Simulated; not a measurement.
## Ni_Co (CoSi (P2_13) host)

Computed with PBE, PAW (plane waves to 420 eV). Details: 64-site cell; 4×4×4 shifted k-points; start: the Co site; no Hubbard U; energies good to tenths of an eV; the relaxation kept the symmetry of the starting site; flagged in the runs: a host that isn't quite at rest in this cell.

Neighbours after relaxation, in Å: of the Ni atom: Si 2.34, Si 2.36, Si 2.36, Si 2.36, Si 2.46, Si 2.46, Si 2.46.

Formation energies E_f are those of the neutral cell. Chemical conditions: Co-rich (Δμ(Co) = -0.12 eV, Δμ(Ni) = -0.28 eV, bounded by Co2Si (Pnma), SiNi2 (Pnma); only phases computed here count, gases as isolated molecules at 0 K); Si-rich (Δμ(Co) = -1.02 eV, Δμ(Ni) = -0.81 eV, bounded by fluorite-type CoSi2, MnP-type NiSi; only phases computed here count, gases as isolated molecules at 0 K). Reference phases: Co: hcp Co, ferromagnetic, Ni: fcc Ni, ferromagnetic.

| charge | moment (μB) | point group | largest move off a lattice site (Å) | E_f, Co-rich (eV) | E_f, Si-rich (eV) |
|---|---|---|---|---|---|
| 0 | not spin-polarised | C3 | 0.04 | 0.28 | -0.08 |

Point groups are those of the whole cell at tolerances of 0.03 and 0.1 Å ("near" where only the looser one holds); none is given for unsettled states.

Flagged in the runs: a host that isn't quite at rest in this cell.

All states together cost very roughly 50 core-minutes.
